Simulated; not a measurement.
A computed series for Pt: response to strain

Base system: Pt in the fcc (Cu type) structure (space group Fm-3m, No. 225; a = 3.895 Å; relaxed with 0.1 eV smearing). Axes: x, y, z lie along the cube axes.

Strains are applied to the cell and any free atomic positions relax; under biaxial strain the out-of-plane vector relaxes too.

Level of theory: LDA/PAW, without spin-orbit coupling.

Candidates:
(a) biaxial strain +3.00 %, plane normal [001], relaxed out of plane
(b) biaxial strain −3.00 %, plane normal [001], relaxed out of plane
(c) biaxial strain +0.50 %, plane normal [001], relaxed out of plane
(d) biaxial strain +2.50 %, plane normal [001], relaxed out of plane
(e) biaxial strain −2.50 %, plane normal [001], relaxed out of plane

Task: Order them by out-of-plane strain, lowest first.

Result: (a) biaxial strain +3.00 %, plane normal [001], relaxed out of plane (-4.33 %), (d) biaxial strain +2.50 %, plane normal [001], relaxed out of plane (-3.59 %), (c) biaxial strain +0.50 %, plane normal [001], relaxed out of plane (-0.71 %), (e) biaxial strain −2.50 %, plane normal [001], relaxed out of plane (+3.49 %), (b) biaxial strain −3.00 %, plane normal [001], relaxed out of plane (+4.20 %)

Whether these cells are dynamically stable was not tested. The final runs are not spin-polarised.
